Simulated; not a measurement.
## Zinc-blende GaN under tension along [111] (R3m): band-edge transport data

```xyz
2
Lattice="0.0198 2.2644 2.2644 2.2644 0.0198 2.2644 2.2644 2.2644 0.0198" Properties=species:S:1:pos:R:3 pbc="T T T"
Ga     0.0029     0.0029     0.0029
N      1.1343     1.1343     1.1343
```

Computed with r2SCAN with spin-orbit coupling, rigid bands (plane waves, PAW). Condition of this run: uniaxial stress along [111] of -4 GPa (compression positive) (the target of the relaxation). How the cell was made: cell and atoms relaxed with PBEsol, then loaded as said.

```
Item                                                                                                                                                           Result
---------------------------------------------------------------------------------------------------------------------------------------  ----------------------------
band gap                                                                                                                                                      2.08 eV
electron conductivity mass (300 K, dilute)                                                                                                                   0.179 mₑ
hole conductivity mass (300 K, dilute)                                                                                                                        0.89 mₑ
effective density of states N_c (300 K)                                                                                                                   1.9e18 cm⁻³
effective density of states N_v (300 K)                                                                                                                   7.2e19 cm⁻³
density-of-states mass, electrons                                                                                                                            0.179 mₑ
density-of-states mass, holes                                                                                                                                  2.0 mₑ
Seebeck coefficient, n-type 1e19 cm⁻³, 300 K                                                                                                                -104 μV/K
best n-type power factor at 300 K for τ = 10 fs (along a cube axis; densities from 1e16 to 1e21 cm⁻³ tried, whether or not they can be reached)  1.62 μW/(cm·K²) at 1e19 cm⁻³
Seebeck coefficient, p-type 1e19 cm⁻³, 300 K                                                                                                                 403 μV/K
```

Rigid bands; masses and Seebeck coefficients take one relaxation time τ for all states and one kind of carrier; polarons and phonon drag are left out. Geometry: cell and atoms relaxed with PBEsol.

This is zinc-blende GaN, whose cubic symmetry the stress along [111] lowers to R3m. The form stable at room temperature and pressure is wurtzite (space group No. 186).
